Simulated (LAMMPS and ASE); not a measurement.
Interatomic potentials scored against PBE on 6 thermal frames of Mg (hcp), 64 atoms, from CHGNet MD at 690 K and 0 GPa (started from the crystal; by its diffusion the run was solid).

Reference: DFT, PBE, plane waves, the unnamed code's default PAW set, run with the unnamed code at one k-point, whose own sampling error enters the misses (most for metals); rms force 0.45 eV/Å, static pressure 0.1 GPa, which carries the basis error of a finite cutoff. Potentials ran in LAMMPS and ASE. The frames were drawn by MD with CHGNet 0.3.0, so they lie where that potential goes, which can favour it. The MPtrj networks were trained on PBE and PBE+U, and their training set holds relaxations of crystals, many of these compositions among them. Potentials trained on another functional, or fitted to measurement, also carry the gap between that and the reference.

- SevenNet-l3i5: SevenNet-l3i5, trained on MPtrj
- SevenNet-0: SevenNet-0, trained on MPtrj
- fitted Lennard-Jones: Lennard-Jones 12-6 pair potential, with sigma and epsilon fitted to these very forces
- EAM-type Mg_mm.eam.fs: classical MD, LAMMPS pair style eam/fs, file Mg_mm.eam.fs
- CHGNet 0.3.0: CHGNet 0.3.0, trained on MPtrj (PBE and PBE+U)
- MEAM AlSiMgCuFe.meam: classical MD, LAMMPS pair style meam, file AlSiMgCuFe.meam
- CHGNet r2SCAN: CHGNet transfer-learned on r2SCAN data

Question: Which of these can stand in for the reference forces here, and which do worse than predicting no force at all?

Answer: Best of all: SevenNet-l3i5 and SevenNet-0, level at 10 % of the rms force. Best of those that run as cheap classical or fitted potentials: MEAM AlSiMgCuFe.meam, 25 %. Within 20 %: SevenNet-l3i5, SevenNet-0. Worse than zero force: none. All, as per cent of the rms force: SevenNet-l3i5 10, SevenNet-0 10, CHGNet 0.3.0 22, MEAM AlSiMgCuFe.meam 25, EAM-type Mg_mm.eam.fs 32, fitted Lennard-Jones 34, CHGNet r2SCAN 52.
